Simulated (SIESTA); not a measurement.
**A short convergence ladder for RuO2 (Cmm2, 6 atoms in the cell)**

```
RuO2
1.0
    4.50347     0.00000     0.00000
    0.00000     4.50347     0.00000
    0.00000     0.00000     3.11933
Ru O
2 4
Direct
  0.00000   0.00000   0.01603
  0.50000   0.50000   0.50000
  0.30600   0.30600   0.00000
  0.80600   0.19400   0.50000
  0.19400   0.80600   0.50000
  0.69400   0.69400   0.00000
```

Base method: GGA PBEsol, numerical atomic orbitals DZP, PseudoDojo PBEsol standard norm-conserving potentials (rewritten from UPF to PSML) (SIESTA).

Base settings: XC.functional = GGA; XC.authors = PBEsol; potentials = PseudoDojo PBEsol standard; PAO.BasisSize = DZP; PAO.EnergyShift = 0.01 Ry; MeshCutoff = 400 Ry; kgrid.MonkhorstPack = 3 3 4; OccupationFunction = MP; OccupationMPOrder = 0; ElectronicTemperature = 0.1 eV.

**The setting basis size**

Level: DFT, GGA PBEsol, numerical atomic orbitals TZP, PseudoDojo PBEsol standard norm-conserving potentials (rewritten from UPF to PSML).

Moved along: PAO.BasisSize.

The second cell is the first with its lattice scaled by 0.98.

The mesh stays at the base's, so the ladder's end is converged at best in this setting alone.

The sets are ordered by size and need not be nested.

Only quantities that move along the ladder and can be compared are tabulated.

```csv
basis (functions),energy of the compressed cell less the first (meV/atom),pressure (GPa),largest difference of a force vector from the last step's (eV/Å)
SZ (36),10.20,-6.64,0.530
SZP (62),37.87,0.40,0.271
DZ (64),18.61,-4.67,0.173
DZP (90),28.38,-1.64,0.037
TZP (118),13.39,-5.24,0.000
```

Coarsest basis (functions) that holds the energy of the compressed cell less the first within 2 meV/atom: not settled: the last two steps still differ by 15 meV/atom, over half the tolerance, so the ladder does not show it.

Coarsest basis (functions) that holds the pressure within 1 GPa: not settled: the last two steps still differ by 3.6 GPa, over half the tolerance, so the ladder does not show it.

Coarsest basis (functions) that holds the forces within 0.02 eV/Å: not settled: the last two steps still differ by 0.037 eV/Å, over half the tolerance, so the ladder does not show it.

On the base run: the starting cell has typed, rounded lattice constants, without a prior relaxation at this level. Its lattice was rescaled by up to half a per cent. One atom was moved a little off its site on purpose. Spin polarisation is off. Values carry the incompleteness of an atom-centred basis. In the base run, forces exceed 1 eV/Å. Without a gap this mesh is coarse (it stands for a supercell whose shortest vector is 12 Å).

Left out of this page: 1 run of the series failed or unconverged.
